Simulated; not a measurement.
Step 3 of a relaxation of a melt-quenched model of amorphous Si24O50 on wurtzite AlN (0001). It is a model cell: composition and starting density were chosen by hand.

```
Al36N36O25Si12
1.0
    9.39076     0.00000     0.00000
    0.00000    10.84352     0.00000
    0.00000     0.00000    26.44886
Al N Si O
72 72 24 50
Cartesian
  0.03542   1.81163   0.89153
  1.56312   4.61610   1.10383
  0.06244   7.40341   1.13384
  1.60667  10.02723   0.83674
  3.13919   1.92476   0.82586
  4.70708   4.62239   0.88097
  3.17286   7.26612   0.83752
  4.73914  10.10141   0.50906
  6.24281   1.98992   0.06506
  7.88793   4.54737   0.98164
  6.37906   7.22409   0.70142
  7.89596   9.99858   0.89180
  1.56983   0.94913   3.44829
  0.00530   3.63095   3.40148
  1.59004   6.38737   3.51096
  0.00662   9.12663   3.41585
  4.67188   0.96183   2.87702
  3.13224   3.65417   3.46523
  4.71240   6.38416   3.33122
  3.12896   9.07072   3.35232
  7.84701   0.90513   3.44402
  6.24449   3.72232   3.32710
  7.83407   6.38297   3.47886
  6.26628   9.04874   3.34816
  0.01497   1.82103   5.93491
  1.56159   4.51700   5.92827
  0.00098   7.25024   5.93197
  1.57780   9.94725   5.91042
  3.14429   1.81391   5.89458
  4.69067   4.54834   5.90233
  3.14376   7.24527   5.91702
  4.69510   9.92870   5.84888
  6.24937   1.82617   5.77084
  7.83248   4.52450   5.90994
  6.24729   7.23438   5.92065
  7.81356   9.92728   5.91372
  1.57795   0.87297   8.40383
  9.37639   3.59383   8.42141
  1.56272   6.29816   8.41477
  0.00171   9.01253   8.40063
  4.69820   0.87213   8.37409
  3.12532   3.58983   8.41093
  4.68537   6.30292   8.43863
  3.13596   9.01466   8.40901
  7.80369   0.88274   8.35305
  6.23795   3.57312   8.37490
  7.80142   6.29730   8.41811
  6.23233   9.00515   8.41011
  9.39473   1.73607  10.84514
  1.54829   4.45699  10.92407
  9.36123   7.17221  10.87707
  1.58027   9.88311  10.90850
  3.13973   1.76239  10.94155
  4.66439   4.46574  10.93670
  3.11337   7.20025  10.93177
  4.67183   9.89944  10.96584
  6.23258   1.71825  10.83495
  7.75740   4.44537  10.91374
  6.23099   7.17727  10.96689
  7.80612   9.87331  10.82817
  1.59862   0.81619  13.34988
  9.30043   3.51059  13.32562
  1.51053   6.27516  13.28626
  9.37598   8.96915  13.30587
  4.63801   0.86569  13.66062
  3.08211   3.57804  13.53627
  4.62164   6.26933  13.46004
  3.12140   9.05989  13.61509
  7.82004   0.79738  13.17008
  6.11041   3.37394  13.34864
  7.80061   6.20873  13.42634
  6.24061   9.00682  13.40923
  1.64767   0.95176  26.43846
  0.06613   3.62580   0.71641
  1.48777   6.41099   0.34558
  0.06277   9.11807   0.54800
  4.80256   1.10734   0.83683
  3.05554   3.78498   0.23397
  4.74954   6.39826   0.40838
  3.18399   9.10510   0.56493
  7.91670   0.92585   0.23762
  6.29155   3.71573   0.67162
  8.19881   6.26192   0.15148
  6.43508   9.03316   0.15972
 -0.00095   1.79272   2.81286
  1.58894   4.59511   2.94382
  0.01492   7.28520   2.96094
  1.58004  10.03251   2.80355
  3.01504   1.91043   2.74449
  4.64499   4.56405   2.81760
  3.10749   7.25186   2.78901
  4.69559   9.92644   2.75679
  6.25913   1.86717   3.16669
  7.85312   4.60293   2.90122
  6.34029   7.24975   2.68782
  7.80458   9.99287   2.79921
  1.57354   0.91739   5.32540
  0.00049   3.61080   5.31338
  1.57177   6.33909   5.37943
  0.00554   9.06478   5.31830
  4.69442   0.89681   5.29196
  3.13683   3.61981   5.33912
  4.70028   6.35322   5.26097
  3.12000   9.03752   5.26798
  7.85449   0.89715   5.35197
  6.25527   3.66266   5.31306
  7.82040   6.34794   5.35503
  6.26250   9.02636   5.26256
  0.00605   1.78733   7.82843
  1.55361   4.49045   7.82974
 -0.01242   7.20430   7.83548
  1.56808   9.91609   7.80767
  3.13285   1.78719   7.79729
  4.68087   4.51234   7.80879
  3.13124   7.20862   7.82302
  4.69017   9.91227   7.76750
  6.24761   1.78328   7.76230
  7.81555   4.49412   7.81906
  6.24081   7.20535   7.81707
  7.80843   9.90071   7.81218
  1.58314   0.85190  10.31334
  9.35853   3.56922  10.34264
  1.55074   6.26809  10.33214
  0.00510   8.98591  10.30317
  4.66493   0.83759  10.28640
  3.11023   3.56392  10.32655
  4.67794   6.27544  10.35217
  3.13296   8.99236  10.31155
  7.82216   0.84653  10.26378
  6.21157   3.54902  10.29947
  7.78362   6.26556  10.33748
  6.22323   8.97288  10.32061
  0.01659   1.69339  12.76599
  1.50301   4.44456  12.86625
  9.33865   7.15488  12.78227
  1.57164   9.87471  12.83265
  3.11630   1.78385  12.87389
  4.65032   4.45187  12.87299
  3.08281   7.19747  12.82895
  4.67785   9.89703  12.88188
  6.25247   1.63372  12.72030
  7.69165   4.38332  12.84926
  6.22905   7.15896  12.92964
  7.81002   9.85120  12.71412
  3.33409   6.80832  18.84993
  2.63408   0.42253  16.36412
  1.54284   1.21069  24.64534
  7.88379   9.88608  15.63758
  2.95801   7.01360  15.77181
  8.95500   4.70090  18.61082
  6.31173   3.28297  18.47878
  3.43044   5.63976  22.78143
  5.99172   7.47889  19.88565
  5.10469   8.38328  22.50184
  7.88757   1.00381  24.91050
  9.41498   6.13454  16.11768
  6.21380   9.52362  24.92641
  8.41487   8.47490  18.02754
  2.48562   4.00950  25.04125
  4.77582   4.77412  20.33128
  0.61186   7.31472  20.10910
  0.26743   6.03052  25.54639
  9.28360   1.74072  15.70059
  1.26650  10.35329  19.30135
  4.26246   2.79196  16.11298
  2.51312   9.95311  22.35543
  8.85028   1.89406  18.78842
  0.93181   7.28234  22.88767
  6.08716   8.41652  21.19299
  0.30231   4.92054  17.18568
  9.36936   7.54014  21.56964
  3.53752   4.99817  24.26660
  0.10944   0.62318  19.57142
  5.95497   5.92163  20.38079
  0.10311   7.03987  24.25040
  6.66524   2.04799  24.75108
  8.04603   0.70695  15.17933
  5.25351   2.25293  14.88806
  6.03017   8.33528  23.81977
  2.79208   8.51769  15.28594
  2.11435   0.25028  23.42915
  7.21769   1.92052  18.70765
  6.45068   9.38118  15.15348
  4.63065   7.77663  19.02955
  7.53484  10.34113  24.35692
  2.00346  10.49237  17.81408
  9.17119   9.14290  15.05304
  3.56393  10.83140  15.09778
  2.40513   2.56324  24.31648
  4.02534   4.53959  21.74336
  3.13899   3.64616  15.33596
  4.25179   7.00478  22.55315
  7.24941   7.83249  18.91860
  8.16735   6.00490  15.15352
  9.12470   3.17065  15.06201
  2.05209  10.20094  20.72640
  0.94487   4.65120  24.89876
  5.35212   3.39993  17.18745
  4.83887  10.34522  25.11259
  8.00281   9.85004  17.30042
  0.25394   8.82969  19.22009
  0.03957   3.31979  19.36682
  1.85612   5.99025  22.49205
  9.34759   1.43646  24.30514
  3.44015   1.66811  17.03447
  2.73756   6.88544  17.37798
  0.00522   1.75729  17.28618
  1.80135   8.63191  22.96312
  9.19718   7.43397  17.11094
  1.45733   6.28292  15.21880
  5.42244   3.38093  19.84199
  2.20782   7.33648  19.92361
  3.67222   5.26788  19.22548
  1.31459   0.92274  15.32728
  9.28806   6.00166  19.53920
  4.11080   9.66727  22.31042
  4.26848   6.27763  15.21653
  7.35086   4.55306  18.36172
```

Method: PBE, scalar-relativistic without spin-orbit coupling (plane waves to 420 eV, PAW). Sampling: a 2×1×1 Γ-centred mesh; Fermi-Dirac width 0.05 eV; no spin polarisation.

### Question
What forces act on the atoms?

### Answer

```tsv
atom	Fx	Fy	Fz
Al1	0.02	0.21	0.07
Al2	-0.11	-0.06	-0.02
Al3	-0.01	0.17	-0.18
Al4	0.04	-0.24	0.15
Al5	-0.03	0.04	-0.04
Al6	0.08	0.11	0.04
Al7	0.06	0.18	0.04
Al8	-0.03	-0.16	-0.32
Al9	-0.01	0.13	0.15
Al10	0.08	-0.11	0.08
Al11	-0.08	-0.08	0.02
Al12	0.07	-0.18	0.03
Al13	-0.04	-0.01	-0.21
Al14	-0.07	-0.02	-0.27
Al15	0.06	-0.03	-0.27
Al16	0.02	0.05	-0.29
Al17	0.18	-0.10	0.02
Al18	0.07	-0.01	-0.18
Al19	0.01	0.02	-0.28
Al20	0.10	0.03	-0.43
Al21	-0.11	0.12	0.02
Al22	0.09	-0.27	0.24
Al23	-0.04	-0.05	-0.26
Al24	-0.13	0.03	-0.21
Al25	-0.04	-0.12	-0.24
Al26	0.00	-0.06	-0.19
Al27	-0.05	0.04	-0.18
Al28	0.02	0.03	-0.26
Al29	0.21	-0.19	-0.20
Al30	0.13	-0.02	-0.19
Al31	0.09	0.03	-0.21
Al32	0.00	0.30	-0.25
Al33	-0.09	-0.09	0.42
Al34	-0.15	-0.04	-0.21
Al35	-0.03	0.03	-0.23
Al36	0.00	0.06	-0.24
Al37	0.07	0.07	-0.09
Al38	-0.01	0.00	-0.06
Al39	0.00	0.01	-0.08
Al40	-0.01	0.03	-0.11
Al41	-0.14	-0.06	-0.17
Al42	0.03	-0.08	-0.09
Al43	0.04	-0.03	-0.08
Al44	0.05	0.06	-0.08
Al45	0.08	-0.03	-0.08
Al46	-0.01	0.11	-0.03
Al47	-0.02	-0.01	-0.10
Al48	-0.05	0.00	-0.10
Al49	0.01	0.02	0.02
Al50	0.01	-0.02	0.02
Al51	-0.01	-0.02	0.02
Al52	0.01	0.01	0.07
Al53	0.04	0.01	0.06
Al54	-0.01	0.01	0.04
Al55	0.03	0.02	0.05
Al56	0.02	0.05	0.08
Al57	-0.03	0.03	0.12
Al58	0.01	0.01	0.04
Al59	0.00	0.01	0.05
Al60	-0.02	0.00	0.02
Al61	0.01	0.01	0.08
Al62	0.02	0.02	0.09
Al63	0.03	0.02	0.11
Al64	0.03	-0.02	0.08
Al65	-0.08	-0.15	0.08
Al66	0.03	0.02	0.03
Al67	0.04	-0.02	0.09
Al68	-0.01	-0.13	-0.09
Al69	-0.07	0.01	0.10
Al70	-0.02	-0.05	0.21
Al71	-0.03	-0.02	0.10
Al72	-0.05	0.02	0.05
N73	0.06	0.09	-0.05
N74	-0.01	-0.03	0.00
N75	-0.05	-0.09	0.07
N76	-0.05	-0.01	-0.02
N77	-0.13	0.04	-0.04
N78	-0.01	-0.11	0.05
N79	0.08	-0.02	0.03
N80	-0.03	-0.03	0.06
N81	0.00	0.03	-0.02
N82	-0.04	-0.08	-0.10
N83	-0.15	0.01	0.09
N84	0.00	0.03	0.07
N85	0.07	-0.06	0.05
N86	0.02	0.02	0.14
N87	0.04	-0.05	0.15
N88	-0.04	0.06	0.06
N89	-0.01	0.08	-0.02
N90	-0.13	0.04	0.00
N91	-0.07	-0.05	0.12
N92	0.04	-0.11	0.14
N93	0.01	0.13	-0.40
N94	0.03	0.13	0.00
N95	0.03	0.02	0.12
N96	0.03	-0.05	0.11
N97	-0.05	0.04	0.27
N98	0.08	0.05	0.24
N99	-0.03	0.01	0.26
N100	-0.02	-0.06	0.25
N101	-0.16	-0.04	-0.05
N102	-0.11	0.11	0.22
N103	-0.01	0.01	0.25
N104	-0.04	-0.08	0.32
N105	0.08	0.00	-0.02
N106	0.03	0.15	-0.07
N107	0.06	0.03	0.26
N108	0.07	-0.11	0.23
N109	0.00	0.02	0.20
N110	-0.01	0.03	0.16
N111	0.01	-0.01	0.16
N112	-0.01	-0.03	0.17
N113	-0.05	0.04	0.23
N114	-0.03	0.02	0.18
N115	-0.02	0.00	0.13
N116	-0.01	-0.08	0.20
N117	0.04	0.07	0.01
N118	0.03	0.00	0.17
N119	0.01	-0.02	0.18
N120	0.03	-0.02	0.20
N121	-0.03	-0.02	0.06
N122	0.00	0.00	0.03
N123	0.02	0.02	0.03
N124	0.03	-0.01	0.05
N125	0.01	-0.01	0.00
N126	-0.02	0.03	0.06
N127	-0.01	0.01	0.03
N128	-0.04	-0.03	0.01
N129	0.00	0.00	0.02
N130	0.01	-0.01	0.01
N131	0.00	0.00	0.03
N132	0.01	0.00	0.05
N133	-0.01	-0.03	-0.08
N134	-0.05	-0.01	-0.06
N135	-0.02	-0.02	-0.06
N136	-0.02	0.03	-0.06
N137	-0.02	-0.01	-0.06
N138	-0.02	0.00	-0.11
N139	-0.02	0.01	-0.08
N140	-0.02	-0.01	-0.10
N141	0.00	-0.03	-0.14
N142	0.00	-0.02	-0.11
N143	0.02	0.00	-0.08
N144	0.03	0.00	-0.09
Si145	0.05	0.00	-0.02
Si146	0.12	-0.06	-0.04
Si147	-0.03	-0.04	-0.07
Si148	-0.04	0.01	0.01
Si149	-0.01	-0.03	-0.01
Si150	0.00	0.01	0.10
Si151	0.01	-0.03	-0.03
Si152	0.01	0.04	-0.01
Si153	0.02	-0.01	-0.02
Si154	-0.01	0.01	0.03
Si155	0.06	-0.01	-0.06
Si156	0.09	0.05	0.13
Si157	-0.01	-0.01	-0.05
Si158	0.00	0.02	0.03
Si159	0.02	0.10	-0.04
Si160	0.00	0.01	0.00
Si161	-0.01	0.04	-0.07
Si162	0.12	0.07	-0.02
Si163	0.03	-0.03	0.11
Si164	0.06	-0.03	-0.04
Si165	0.16	-0.09	0.00
Si166	-0.04	0.02	-0.06
Si167	0.00	0.02	0.03
Si168	-0.01	0.07	-0.06
O169	0.02	0.05	0.00
O170	0.02	0.03	-0.08
O171	-0.03	0.03	0.03
O172	-0.06	-0.04	0.05
O173	-0.04	-0.02	0.06
O174	0.01	0.01	0.01
O175	-0.05	-0.06	0.02
O176	0.00	-0.06	0.01
O177	0.04	-0.01	-0.05
O178	0.02	0.07	-0.07
O179	0.03	-0.07	0.07
O180	-0.05	0.08	-0.03
O181	-0.04	0.01	0.03
O182	0.00	-0.01	-0.02
O183	-0.03	-0.02	-0.05
O184	-0.03	-0.03	-0.04
O185	-0.04	0.05	-0.01
O186	0.00	-0.01	0.01
O187	0.07	0.00	-0.08
O188	0.01	0.19	0.05
O189	0.00	0.03	0.06
O190	-0.02	-0.06	0.00
O191	-0.09	0.06	-0.11
O192	-0.01	0.00	-0.03
O193	0.01	-0.03	-0.03
O194	-0.05	-0.01	-0.16
O195	-0.02	0.07	-0.09
O196	0.02	-0.02	0.02
O197	0.02	0.06	-0.05
O198	-0.08	0.03	0.03
O199	0.08	0.04	0.05
O200	0.00	0.02	0.02
O201	0.10	0.08	-0.02
O202	-0.01	0.01	-0.02
O203	0.00	-0.04	0.03
O204	0.00	-0.03	0.01
O205	0.01	0.10	0.06
O206	-0.09	0.05	-0.04
O207	0.01	-0.03	-0.08
O208	0.06	-0.06	0.14
O209	-0.05	-0.07	0.03
O210	-0.02	0.02	0.02
O211	0.04	-0.04	0.04
O212	-0.06	0.04	0.09
O213	0.01	0.01	-0.02
O214	-0.04	-0.04	-0.02
O215	0.04	-0.11	-0.01
O216	-0.03	0.01	-0.05
O217	0.04	-0.05	-0.06
O218	0.00	0.00	-0.04
```
(forces in eV/Å)
